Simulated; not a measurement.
Na2S, pressure series

Start from Na2S in the anti-fluorite structure (space group Fm-3m, No. 225; a = 6.501 Å).

Cell and atoms are relaxed at each pressure.

Method: PBEsol, scalar-relativistic without spin-orbit coupling.

Notes on the quantities. enthalpy: H = E + PV relative to the base's energy.

```csv
change,width of the top valence band,density,enthalpy
base,0.61 eV,1.89 g/cm³,–
pressure −2 GPa,0.56 eV,1.74 g/cm³,-0.30 eV/atom
pressure −1 GPa,0.59 eV,1.82 g/cm³,-0.15 eV/atom
pressure 0.3 GPa,0.61 eV,1.91 g/cm³,+0.04 eV/atom
pressure 0.7 GPa,0.62 eV,1.93 g/cm³,+0.10 eV/atom
pressure 1.5 GPa,0.64 eV,1.98 g/cm³,+0.21 eV/atom
pressure 3 GPa,0.66 eV,2.05 g/cm³,+0.41 eV/atom
pressure 5 GPa,0.68 eV,2.14 g/cm³,+0.67 eV/atom
pressure 10 GPa,0.73 eV,2.34 g/cm³,+1.27 eV/atom
```

The levels and masses belong to the bands next to the band gap. Load acts through the strain it causes; cell and atoms are relaxed under it. No phonon test of stability was made. Competing high-pressure phases were not computed.
